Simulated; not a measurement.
Effect of ↑↓↑↓↑↓ start, q = (0, 0, 0), 8 atoms on AlNi3

The parent structure is a hexagonal form of AlNi₃, not the known cubic L1₂ phase (space group P6_3/mmc, No. 194; a = 5.0044 Å, c = 4.0266 Å; weakly magnetic (sensitive to the mesh)).

Modification: the moments start antiparallel in the pattern ↑↓↑↓↑↓ in a 8-atom cell (no doubling), and the cell is relaxed again.

Level of theory: PBEsol (PAW; 420 eV plane waves; scalar-relativistic without spin-orbit coupling). Γ-centred 11×11×12 mesh, Fermi–Dirac width 0.05 eV.

The volume per atom remains 10.92 Å³ and the lattice parameter a remains 500.4 pm. The c/a ratio is still 0.805 and the space group (of the atoms, moments ignored) is still P6_3/mmc (No. 194). The shortest interatomic distance is still 246.6 pm and the energy is the same to within 0.01 eV. The band gap remains zero and the magnetic state remains weakly magnetic (sensitive to the mesh). The largest site moment remains 0.17 μB.

Other magnetic orders, which the real material may have, were not ruled out. Whether these cells are dynamically stable was not tested. The antiparallel order was not kept: the run ended in the same weakly ferromagnetic state as the parent, with all Ni moments parallel. The unchanged values therefore compare one state with itself and say nothing about an antiferromagnetic AlNi₃.
